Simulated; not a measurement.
System: interstitial Li in BeTe (F-43m) (charge state +1). Level of theory: PBE, PAW (plane waves to 420 eV).

Settings: 64 host sites, the relaxed PBE lattice, the Γ point alone, smearing 0.01 eV, spin-restricted, no image-charge correction. No zero-point or tunnelling terms. Spin-orbit coupling is left out. The charge state is imposed; whether it is stable for some Fermi level was not computed. Sites that were not tried may lie lower.

Barriers: single points on a 2×2×2 k-point mesh shifted by half a step at the bands' geometries.

The step: a direct jump of one Li atom. Atoms about the jump, Cartesian Å from the middle of the jump, before and after:

| atom | x0 | y0 | z0 | x1 | y1 | z1 |
|---|---|---|---|---|---|---|
| Li1 | -0.70 | -0.70 | 0.70 | 0.70 | 0.70 | -0.70 |
| Te2 | -0.70 | 2.15 | 0.71 | -0.76 | 2.18 | 0.76 |
| Te3 | 2.15 | -0.70 | 0.71 | 2.18 | -0.76 | 0.76 |
| Te4 | -0.71 | -0.70 | -2.15 | -0.76 | -0.76 | -2.18 |
| Be5 | 0.76 | 0.76 | 2.17 | 0.71 | 0.71 | 2.16 |
| Be6 | -2.17 | 0.76 | -0.76 | -2.16 | 0.71 | -0.71 |
| Be7 | 0.76 | -2.17 | -0.76 | 0.71 | -2.16 | -0.71 |

Q: Where do these atoms stand at the saddle point, and how high is it?

A: 
```json
[
 {"atom": "Li1", "x": "0.10", "y": "0.11", "z": "-0.10"},
 {"atom": "Te2", "x": "-0.76", "y": "2.25", "z": "0.76"},
 {"atom": "Te3", "x": "2.24", "y": "-0.75", "z": "0.76"},
 {"atom": "Te4", "x": "-0.76", "y": "-0.75", "z": "-2.24"},
 {"atom": "Be5", "x": "0.75", "y": "0.75", "z": "2.22"},
 {"atom": "Be6", "x": "-2.22", "y": "0.76", "z": "-0.75"},
 {"atom": "Be7", "x": "0.74", "y": "-2.21", "z": "-0.75"}
]
```
It lies 0.73 eV above the start and 0.34 eV above the end. The saddle point's order was not checked, and it lies on a symmetry element of the cell, where a band can be held.
